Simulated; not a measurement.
Step by step: surface energy of the MoP(0001) slab, the mean of its two faces

This concerns the surface energy of the MoP(0001) slab, the mean of its two faces. Reaction: 7 MoP (P-6m2) → cell A.

A: a slab of MoP (P-6m2) cut along (0001), 14 atoms, hexagonal cell of 3.24 Å (9.1 Å²), symmetry P3m1 within 0.02 Å, 20.7 Å thick under 16 Å of vacuum, in-plane vectors held at the crystal's; planes from bottom to top: (P | Mo) × 7, its two faces unlike (dipole correction applied); all atoms within 0.5 Å of the crystal's sites, in a cell too small to show a reconstruction; the host is a cell whose start was taken from, or built on, an entry of a structure database, and that this text hasn't matched to a measured one; spin state with PBE: no moments.

The program with PAW potentials; structures come from PBE relaxations, nuclei static, no net charge. The program runs with its PAW set soft_1. A dispersion term (D3(BJ), or D4 for r2SCAN) was computed beside these levels and is taken off wherever the name lacks it. Space groups of crystals are read within 0.01 Å.

Total energies of the cells in eV, at zero smearing width. They compare only within one column; the weights balance every element.

| cell | atoms | weight | PBE |
|---|---|---|---|
| A: MoP(0001) slab | 14 | +1 | -39988.57221 |
| MoP (P-6m2) | 2 | −7 | -5713.10408 |

PBE: (-39988.57221) − 7 × (-5713.10408) = 3.1563 eV; dividing by 2 × 9.101 Å² and converting at 16.022 J/m² per eV/Å² gives 2.78 J/m².
